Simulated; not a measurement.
## Pressure series in CdGa2Te4

Start from CdGa2Te4 (space group I-4, No. 82; a = 6.1049 Å, c = 11.7879 Å).

Cell and atoms are relaxed at each pressure.

Computed with PBEsol (PAW; 420 eV plane waves; scalar-relativistic without spin-orbit coupling).

Base values:

| Property | Result |
|---|---|
| Band gap | 1.13 eV |

Problem. The aim is a band gap between 0.85 eV and 0.91 eV. Which of these changes reaches it?
A) pressure 4.5 GPa
B) pressure 2.1 GPa
C) pressure 0.9 GPa
D) pressure 9 GPa

Solution. B, pressure 2.1 GPa. It gives 0.88 eV; pressure 9 GPa gives 0.34 eV; pressure 4.5 GPa gives 0.66 eV; pressure 0.9 GPa gives 1.02 eV. Changes not listed may reach it too

With Te present, leaving out spin-orbit coupling can change the band edges. Load acts through the strain it causes; cell and atoms are relaxed under it. No phonon test of stability was made. No other phases were tried under pressure.
